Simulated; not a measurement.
Step 2 of the relaxation of P on the Si site (broken-bond start) in alpha cristobalite, charge −1: positions (Å) and forces (eV/Å). The numbers are results of PBE, PAW (plane waves to 420 eV), not measurements. 2×2×2 shifted k-points, no spin polarisation. The relaxation began from the geometry relaxed at the charge before, with small random moves. Other starts of this defect can end lower.

```
96
Lattice="10.1661 0.0000 0.0000 0.0000 10.1661 0.0000 0.0000 0.0000 14.1976" Properties=species:S:1:pos:R:3:forces:R:3 pbc="T T T"
P      1.2744     4.1912     1.8605    3.1574    2.3547    1.2424
Si     1.4398     1.5710     0.0815    0.4249    1.3486    1.7421
Si     3.6928     3.4534     3.5290   -0.6759   -0.5034   -0.3979
Si     4.1904     0.9539     5.3403   -0.2949    0.5985   -0.6990
O      0.5497     1.1801     5.8935    0.0503   -0.0622    0.2204
O      1.2171     0.5169     1.3003   -0.0470   -0.5470   -0.1003
O      1.2320     3.1140     0.6658   -0.4774   -1.9279   -1.5916
O      2.2154     3.1580     2.9942    0.0982   -1.5648    0.8610
O      3.1138     1.3468     6.5015    0.1020   -0.1191    0.1647
O      4.1779     1.9949     4.1080    0.4213   -0.1001    0.3837
O      3.7386     4.5488     4.7494    0.3241    0.4405    0.3723
O      4.7778     3.8861     2.3741   -0.1614    0.1139    0.2338
Si     1.0491     4.0356     8.8286    0.0473   -0.0708    0.0149
Si     1.6090     1.5033     7.0808   -0.1516   -0.0670   -0.2918
Si     3.5640     3.6105    10.6577   -0.0729   -0.1622    0.0508
Si     3.9420     1.1123    12.4863   -0.0756    0.0980    0.4736
O      0.4433     1.2836    13.0523   -0.5085   -0.2493   -0.7943
O      1.3793     0.5013     8.3457    0.0340    0.0506    0.0070
O      1.4144     3.0312     7.6040   -0.0256    0.0738    0.1119
O      2.0577     3.8350    10.0868    0.0717    0.0168   -0.0094
O      2.9882     1.4611    13.7631    0.1103   -0.1326   -0.5119
O      3.6641     2.0790    11.2102   -0.0041    0.1915   -0.1363
O      3.8503     4.6245    11.8855    0.0596    0.0926   -0.0924
O      4.6141     3.8107     9.4286   -0.0542   -0.0113    0.0532
Si     1.0404     9.1312     1.7913    0.0760    0.1455   -0.2013
Si     1.3346     6.5802    -0.0590   -1.2553   -0.3219    0.9385
Si     3.5837     8.6265     3.5426    0.0123   -0.1272   -0.0871
Si     3.9720     6.0624     5.2948   -0.2874   -0.4436   -0.5392
O      0.3974     6.4320     5.8675   -0.1041    0.0824    0.1649
O      0.6489     5.5310     0.9499   -1.3480    1.1281   -1.4802
O      1.2878     8.1108     0.5562    0.1614    0.0642   -0.1792
O      2.0630     8.8356     3.0276   -0.1079    0.0776   -0.0347
O      2.9444     6.3536     6.5230    0.0036    0.1114    0.1620
O      3.7503     7.0918     4.0550    0.0680    0.1388    0.1651
O      3.8899     9.6240     4.7892    0.0262   -0.1440    0.1805
O      4.6008     8.8896     2.2991   -0.0040    0.0016    0.0059
Si     1.0639     9.1676     8.8774   -0.0433    0.0199   -0.0699
Si     1.4482     6.6097     7.0914   -0.0295   -0.2987   -0.3242
Si     3.4963     8.7116    10.7663   -0.1041    0.1019    0.3984
Si     3.9406     6.1288    12.5113   -0.4816   -0.1798    0.5728
O      0.4585     6.5395    12.7550   -0.0698    0.2276   -0.4895
O      1.1361     5.5661     8.2992    0.0147    0.0766    0.0195
O      1.3550     8.1191     7.6686   -0.0138    0.2317    0.2161
O      1.9907     8.8710    10.1771   -0.0351   -0.0248   -0.0832
O      2.8671     6.2521    13.7412    1.1545    0.0420   -0.6969
O      3.6487     7.1975    11.3221    0.0630    0.0078   -0.1311
O      3.6930     9.7422    12.0158    0.0235   -0.2014   -0.2410
O      4.5611     8.9943     9.5761    0.2390    0.0289   -0.2123
Si     6.2510     4.0524     1.7573    0.2665    0.0484    0.2325
Si     6.5363     1.5043    -0.0188   -0.0957    0.1353    0.2041
Si     8.8373     3.6400     3.6098   -0.2013   -0.9982   -0.0453
Si     9.1734     1.0473     5.3920    0.2237   -0.0402   -0.0951
O      5.6910     1.0075     5.9476    0.1439   -0.1254    0.1928
O      6.2216     0.5035     1.2230    0.0373   -0.0482   -0.0813
O      6.4159     3.0386     0.4947    0.1060   -0.1323   -0.2201
O      7.3831     3.7519     2.8847   -0.0249    0.0793    0.0525
O      8.1998     1.2772     6.6827   -0.2884    0.0261    0.2178
O      8.9131     2.0866     4.1963   -0.2185    0.8720   -0.3116
O      8.9006     4.6446     4.8831   -0.1561    0.5141    0.3721
O     10.0213     3.9199     2.5827   -0.8521   -0.4276    0.0083
Si     6.1276     3.9945     8.8721    0.0865   -0.0337    0.1155
Si     6.6485     1.4282     7.1752    0.2496   -0.0698   -0.2107
Si     8.6975     3.5750    10.6150    0.1163    0.1494    0.1943
Si     9.1222     1.0413    12.4399    0.0104    0.1231    0.2598
O      5.4940     1.2709    12.9514   -0.0071   -0.0551   -0.1203
O      6.3213     0.4602     8.4390    0.0330    0.1079    0.0070
O      6.4002     2.9676     7.6419   -0.0166    0.0004    0.0102
O      7.1652     3.7434    10.1019   -0.1396    0.0202   -0.1481
O      8.0472     1.2469    13.6415    0.0544   -0.0647   -0.1725
O      8.8663     2.0773    11.2146   -0.0081   -0.0621   -0.0511
O      9.0080     4.6489    11.7928   -0.1034   -0.0213   -0.1405
O      9.6972     3.7679     9.3463   -0.0399   -0.0555   -0.0497
Si     6.1144     9.1424     1.7721    0.0014    0.0782    0.1059
Si     6.5981     6.6116    -0.0224    0.0444   -0.1145    0.0487
Si     8.6477     8.7213     3.5639    0.2369   -0.1662   -0.2742
Si     9.0370     6.2054     5.3481    0.3211   -0.3853   -0.4029
O      5.4834     6.2379     5.8755    0.2731    0.1295    0.3171
O      6.4548     5.5804     1.2195   -0.0021   -0.0501   -0.0646
O      6.4518     8.1266     0.5516    0.0331    0.0203   -0.0730
O      7.1336     8.9527     3.0254   -0.0719    0.0170   -0.0231
O      8.0085     6.5069     6.5668   -0.1139    0.0694    0.2116
O      8.7656     7.1752     4.0737   -0.0867    0.0958    0.1244
O      8.9530     9.7078     4.8144   -0.0490   -0.0625    0.1808
O      9.6792     8.9674     2.3320   -0.1575   -0.0063    0.1994
Si     6.0628     9.1129     8.9534   -0.1371   -0.1099    0.0143
Si     6.4806     6.5760     7.1222   -0.0639   -0.0572   -0.5316
Si     8.6839     8.7251    10.5787    0.2821   -0.1077    0.1959
Si     9.1145     6.2055    12.2675    0.5602   -0.0902    0.5254
O      5.4502     6.3383    13.0552    0.0666    0.0671   -0.0047
O      6.2889     5.5158     8.3292   -0.0149   -0.1071    0.1909
O      6.2077     8.0699     7.7057   -0.0134    0.1625    0.2029
O      7.1327     8.8529    10.1417   -0.2214    0.0398   -0.1011
O      8.0526     6.4802    13.4648   -0.2151    0.0453   -0.1001
O      8.8668     7.1647    10.9823   -0.1522    0.0946   -0.1961
O      8.9993     9.6929    11.8542   -0.0163   -0.0960   -0.1451
O      9.6615     9.0851     9.3228    0.0114   -0.0144    0.0179
```

The cell's energy here lies 0.95 eV above the relaxed end, reached after 25 steps.
